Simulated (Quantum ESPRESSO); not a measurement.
**Several settings converged on InSb (R3m, 2 atoms in the cell)**

```yaml
crystal:
  lattice:
    - [0.00000, 3.23028, 3.23028]
    - [3.23028, 0.00000, 3.23028]
    - [3.23028, 3.23028, 0.00000]
  atoms:
    - { symbol: In, position: [0.00447, 0.00447, 0.00447] }
    - { symbol: Sb, position: [0.25000, 0.25000, 0.25000] }
```

Base method: LDA (PW92), PseudoDojo standard norm-conserving (LDA) pseudopotentials (plane waves; Quantum ESPRESSO).

Base settings: ecutwfc = 85 Ry; occupations = smearing; smearing = fd; degauss = 0.000734986 Ry; potentials = {In: In.upf, Sb: Sb.upf}; K_POINTS = automatic 3 3 3 0 0 0; conv_thr = 1e-10 Ry.

The count of work is k-points × plane waves × bands × iterations; it is no time. Core times come from one kind of shared machine, to one figure; runs under 30 s give none.

**The cutoff for other potential files**

Level: DFT, LDA (PZ), plane waves, PSlibrary PAW (LDA) pseudopotentials.

In this ladder: pseudopotentials = {In: In.pz-dn-kjpaw_psl.1.0.0.UPF, Sb: Sb.pz-n-kjpaw_psl.1.0.0.UPF}. Moved along: ecutrho.

The second cell is the first with its lattice scaled by 0.98.

The mesh stays at the base's, so the ladder's end is converged at best in this setting alone.

Only quantities that move along the ladder and can be compared are tabulated.

| ecutwfc | free energy less the last step's (meV/atom) | energy of the compressed cell less the first (meV/atom) | pressure (GPa) | largest difference of a force vector from the last step's (eV/Å) | count of work / last |
|---|---|---|---|---|---|
| 22 Ry | 12411.84 | 487.51 | -271.91 | 0.010 | 0.12 |
| 28 Ry | 1775.32 | 89.73 | -53.76 | 0.000 | 0.19 |
| 35 Ry | 134.38 | 40.29 | -3.29 | 0.000 | 0.21 |
| 42 Ry | 60.81 | 39.07 | 1.49 | 0.000 | 0.27 |
| 50 Ry | 42.13 | 38.37 | 0.82 | 0.000 | 0.35 |
| 60 Ry | 9.50 | 38.92 | 1.21 | 0.000 | 0.46 |
| 75 Ry | 4.68 | 38.95 | 1.46 | 0.000 | 0.65 |
| 100 Ry | 0.00 | 38.97 | 1.48 | 0.000 | 1.0 |

Coarsest ecutwfc that holds the forces within 0.005 eV/Å of the last step, with all finer ones: 28 Ry, at 0.19 of the last step's count of work; the step before is off by 0.010 eV/Å.

Coarsest ecutwfc that holds the pressure within 0.2 GPa of the last step, with all finer ones: 75 Ry; the step before is off by 0.27 GPa.

Coarsest ecutwfc that holds the free energy within 2 meV/atom: not settled: the last two steps still differ by 4.7 meV/atom, over half the tolerance, so the ladder does not show it.

At the lowest cutoff the pressure lies 273 GPa under the last step's, the usual sign of Pulay stress in an incomplete plane-wave basis.

**The cutoff for other potential files**

Level: DFT, LDA (PZ), plane waves, PSlibrary PAW (LDA, semicore) pseudopotentials.

In this ladder: pseudopotentials = {In: In.pz-dn-kjpaw_psl.1.0.0.UPF, Sb: Sb.pz-dn-kjpaw_psl.1.0.0.UPF}. Moved along: ecutrho.

The second cell is the first with its lattice scaled by 0.98.

The mesh stays at the base's, so the ladder's end is converged at best in this setting alone.

Only quantities that move along the ladder and can be compared are tabulated.

```csv
ecutwfc,free energy less the last step's (meV/atom),energy of the compressed cell less the first (meV/atom),pressure (GPa),largest difference of a force vector from the last step's (eV/Å),count of work / last
25 Ry,23997.28,338.96,-544.08,0.112,0.14
30 Ry,5194.84,220.06,-151.88,0.033,0.14
38 Ry,417.47,40.94,-13.31,0.001,0.20
47 Ry,132.49,40.21,1.05,0.000,0.28
55 Ry,85.51,41.43,0.20,0.000,0.35
66 Ry,22.99,39.54,0.95,0.000,0.46
82 Ry,9.36,39.65,1.46,0.000,0.65
110 Ry,0.00,39.70,1.51,0.000,1.0
```

Coarsest ecutwfc that holds the energy of the compressed cell less the first within 1 meV/atom of the last step, with all finer ones: 66 Ry; the step before is off by 1.7 meV/atom.

Coarsest ecutwfc that holds the free energy within 5 meV/atom: not settled: the last two steps still differ by 9.4 meV/atom, over half the tolerance, so the ladder does not show it.

Coarsest ecutwfc that holds the pressure within 1 GPa of the last step, with all finer ones: 66 Ry; the step before is off by 1.3 GPa.

At the lowest cutoff the pressure lies 546 GPa under the last step's, the usual sign of Pulay stress in an incomplete plane-wave basis.

**The relaxed cell against the cutoff**

On InSb (F-43m, 2 atoms in the cell): atoms on their sites.

In this ladder: calculation = vc-relax; tprnfor = default; tstress = default.

The mesh stays at the base's, so the ladder's end is converged at best in this setting alone.

Only quantities that move along the ladder and can be compared are tabulated.

| ecutwfc | relaxed volume (Å³/atom) | relaxation steps | core time / last (rough) |
|---|---|---|---|
| 42 Ry | 22.753 | 4 | – |
| 51 Ry | 27.033 | 4 | – |
| 59 Ry | 30.378 | 4 | – |
| 72 Ry | 34.080 | 3 | – |
| 85 Ry | 34.693 | 4 | 0.6 |
| 102 Ry | 34.698 | 4 | 0.6 |
| 128 Ry | 34.701 | 4 | 0.8 |
| 170 Ry | 34.701 | 4 | 1 |

Coarsest ecutwfc that holds the relaxed volume within 0.035 Å³/atom of the last step, with all finer ones: 85 Ry; the step before is off by 0.62 Å³/atom.

At the lowest cutoff the cell relaxes to a volume 34 % smaller than at the highest.

On the base run: the starting cell has typed, rounded lattice constants, without a prior relaxation at this level. Its lattice was rescaled by up to half a per cent. One atom was moved a little off its site on purpose. The run gives no clean gap (levels at the Fermi energy touch, overlap or are partly filled at this smearing), which alone does not show that the compound is a metal. Without a gap this mesh is coarse (it stands for a supercell whose shortest vector is 14 Å).
